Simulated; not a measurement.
# Thickness series in hypothetical wurtzite GeSe

The parent structure is GeSe in the wurtzite structure (space group P6_3mc, No. 186; a = 4.790 Å, c = 5.862 Å; a hypothetical phase, not in the database extracts checked). Axes: x lies along a and z along c of the hexagonal cell.

Free-standing slabs (4 atom(s) a layer) normal to the y axis with 15 Å of vacuum; in-plane cell held at bulk.

Levels (PAW, earlier PAW set): PBE (420 eV, no SOC); PBEsol (420 eV, spin-orbit coupling left out).

The base cell above is that of PBE; each level relaxes its own structures.

```tsv
case	shift of the gap caused by the change, PBE	shift of the gap caused by the change, PBEsol
1 layer	+0.28 eV	+0.53 eV
2 layers	-0.52 eV	-0.42 eV
3 layers	-0.45 eV	-0.29 eV
4 layers	-0.46 eV	-0.30 eV
```

PBE lies below PBEsol in every row, by 0.10 eV to 0.25 eV. They put the cases in the same order.

Stability against distortions was not tested. The shifts are counted from the gap of the bulk wurtzite crystal at the same level: 0.92 eV in PBE and 0.54 eV in PBEsol.
